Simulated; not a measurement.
# Enthalpy of formation of zinc-blende PbSe (model structure) at several levels of theory

No measured value is used here.

```tsv
level (code)	value (eV/atom)
LDA	-0.217
PBE	-0.384
PBEsol	___
r²SCAN	-0.429
HSE06	-0.393
PBE0	___
```

Question: Complete the blanks.

Answer: 
- PBEsol, value (eV/atom): -0.266
- PBE0, value (eV/atom): -0.409

Density-functional levels without +SOC have no spin–orbit coupling, which shifts binding energies of heavy elements. HSE06, PBE0: exact exchange on metals is sensitive to the k mesh and can open a false gap. Values are at the level's own relaxed cell; PBE0 at the r²SCAN cell. The program's density-functional and Hartree–Fock values are scalar-relativistic unless marked +SOC, with PAW data made under PBE.

A model structure was made by putting elements into a prototype or built by hand; it is no filed structure, need not be a known phase, and can be a saddle point held by its symmetry.
